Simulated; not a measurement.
Base system: CdSe in the zinc blende structure (space group F-43m, No. 216; a = 6.196 Å). Axes: x, y, z lie along the cube axes.

All numbers come from DFT with PBE, PAW potentials and a 420 eV plane-wave cutoff, spin-orbit coupling left out, earlier PAW set.

Strains are applied to the cell and any free atomic positions relax; under biaxial strain the out-of-plane vector relaxes too.

One change was made to it. Results:

The pressure (mean of the normal stresses, compression positive) increases by 0.101 GPa (-0.01 GPa → 0.10 GPa); the electron mass is still 0.052 mₑ (at Γ); the valence-band top at Γ (three highest levels, from the VBM) goes from 0.00, 0.00, 0.00 eV to 0.00, 0.00, -0.02 eV; the gap character remains direct at Γ; the shortest interatomic distance decreases by 0.003 Å, from 2.683 Å to 2.680 Å.

Problem. What was done to the base?
(A) biaxial strain −0.20 %, plane normal [110], relaxed out of plane
(B) biaxial strain −4.63 %, plane normal [001], relaxed out of plane
(C) uniaxial strain ε_zz = +0.70 %

Solution. A, biaxial strain −0.20 %, plane normal [110], relaxed out of plane. For comparison, the electron mass in the other runs: biaxial strain −4.63 %, plane normal [001], relaxed out of plane gives 0.069 mₑ out of plane, 0.045 mₑ in plane (at Γ); uniaxial strain ε_zz = +0.70 % gives 0.051 mₑ (at Γ).

Effective masses come from finite differences of ±0.01 Å⁻¹. No phonon test of stability was made. k-point labels follow each cell's own Brillouin zone.
